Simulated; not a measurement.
# ZnO, response to strain

Base system: ZnO in the wurtzite structure (space group P6_3mc, No. 186).

```
ZnO
1.0
    3.27948     0.00000     0.00000
   -1.63974     2.84011     0.00000
    0.00000     0.00000     5.29371
Zn O
2 2
Cartesian
  0.00000   1.89341   0.00773
  1.63974   0.94670   2.65459
  0.00000   1.89341   2.01447
  1.63974   0.94670   4.66132
```

Strains are applied to the cell and any free atomic positions relax.

The values are results of PBE (PAW, no SOC), not measurements.

Candidates:
(a) isotropic strain −1.20 %
(b) isotropic strain −1.80 %
(c) isotropic strain −3.00 %
(d) isotropic strain −2.40 %

Notes on the quantities. energy relative to the base: free energy F.

Problem. Order them by energy relative to the base, highest first.

Solution. (c) isotropic strain −3.00 % (+45 meV/atom), (d) isotropic strain −2.40 % (+28 meV/atom), (b) isotropic strain −1.80 % (+15 meV/atom), (a) isotropic strain −1.20 % (+6.7 meV/atom)

Whether these cells are dynamically stable was not tested.
